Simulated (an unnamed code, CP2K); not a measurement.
A CP2K input for a self-consistent single point of TePb (P1, 2 atoms in the cell) (DFT PBE, GPW, DZVP-MOLOPT-PBE-GTH basis, GTH-PBE potentials (POTENTIAL_UZH)):

```
&GLOBAL
  PROJECT calc
  RUN_TYPE ENERGY_FORCE
  PRINT_LEVEL MEDIUM
&END GLOBAL
&FORCE_EVAL
  METHOD Quickstep
  STRESS_TENSOR ANALYTICAL
  &DFT
    BASIS_SET_FILE_NAME BASIS_MOLOPT_UZH
    POTENTIAL_FILE_NAME POTENTIAL_UZH
    &QS
      METHOD GPW
      EPS_DEFAULT 1E-10
    &END QS
    &MGRID
      CUTOFF 400
      REL_CUTOFF 50
      NGRIDS 5
    &END MGRID
    &SCF
      SCF_GUESS ATOMIC
      EPS_SCF 1E-6
      MAX_SCF 100
      ADDED_MOS 4
      &DIAGONALIZATION
        ALGORITHM STANDARD
      &END DIAGONALIZATION
      &MIXING
        METHOD BROYDEN_MIXING
        ALPHA 0.3
        NBUFFER 10
        BETA 1.5
      &END MIXING
    &END SCF
    &KPOINTS
      SCHEME MONKHORST-PACK 9 9 9
    &END KPOINTS
    &XC
      &XC_FUNCTIONAL PBE
      &END XC_FUNCTIONAL
    &END XC
    &PRINT
      &MO
        EIGENVALUES T
        OCCUPATION_NUMBERS T
        NDIGITS 8
        FILENAME mo
        &EACH
          QS_SCF 0
        &END EACH
        ADD_LAST NUMERIC
      &END MO
      &MULLIKEN ON
      &END MULLIKEN
    &END PRINT
  &END DFT
  &SUBSYS
    &CELL
      A 4.71224600 0.00000000 0.00000000
      B 2.35612300 4.08092500 0.00000000
      C 2.35612300 1.36030800 3.84753300
      PERIODIC XYZ
    &END CELL
    &COORD
      SCALED
      Te       0.00247000     0.00138100    -0.00412900
      Pb       0.49753000     0.49861900     0.50412900
    &END COORD
    &KIND Te
      BASIS_SET DZVP-MOLOPT-PBE-GTH-q6
      POTENTIAL GTH-PBE-q6
    &END KIND
    &KIND Pb
      BASIS_SET DZVP-MOLOPT-PBE-GTH-q4
      POTENTIAL GTH-PBE-q4
    &END KIND
  &END SUBSYS
  &PRINT
    &FORCES ON
    &END FORCES
    &STRESS_TENSOR ON
    &END STRESS_TENSOR
  &END PRINT
&END FORCE_EVAL
```

Task: Give the unnamed-code input for the same structure, mesh, smearing and functional.

Result: One input that does it (others would too):

Unnamed-code input:
```yaml
crystal:
  lattice:
    - [0.000000, 3.332061, 3.332061]
    - [3.332061, 0.000000, 3.332061]
    - [3.332061, 3.332061, 0.000000]
  atoms:
    - { symbol: Te, position_ang: [-0.009157, -0.005528, 0.012832] }
    - { symbol: Pb, position_ang: [3.341218, 3.337589, 3.319229] }
kpoints:
  mp_grid:
    grid: [9, 9, 9]
hamiltonian:
  xc: pbe
  pseudopotentials:
    paw: { folder: ./paw }
    kind: paw
scf:
  occupations:
    method: fixed
output:
  forces: true
  eigenvalues: true
  stress: true
```

Basis, cutoffs, solver keys and any potentials are the target program's own. This input uses DFT, PBE, plane waves, PAW files. Both were run: pressure -1.33 GPa in CP2K and -1.51 in the unnamed code; largest force 0.011 eV/Å in CP2K and 0.007 in the unnamed code; gap on the mesh 0.876 eV in CP2K and 1.047 in the unnamed code. The unnamed code's pressure is the one without its finite-basis correction.

On CP2K: the starting cell comes from a database of computed structures (which also holds hypothetical and non-ambient phases and stackings), without a prior relaxation at this level. Its lattice was rescaled by a random factor within 2.5 % of one. For this run, on top of that: atoms moved at random. Spin-orbit coupling is off. Values carry the incompleteness of an atom-centred basis.

On the unnamed code: the starting cell comes from a database of computed structures (which also holds hypothetical and non-ambient phases and stackings), without a prior relaxation at this level. Its lattice was rescaled by a random factor within 2.5 % of one. For this run, on top of that: atoms moved at random. Spin-orbit coupling is off.
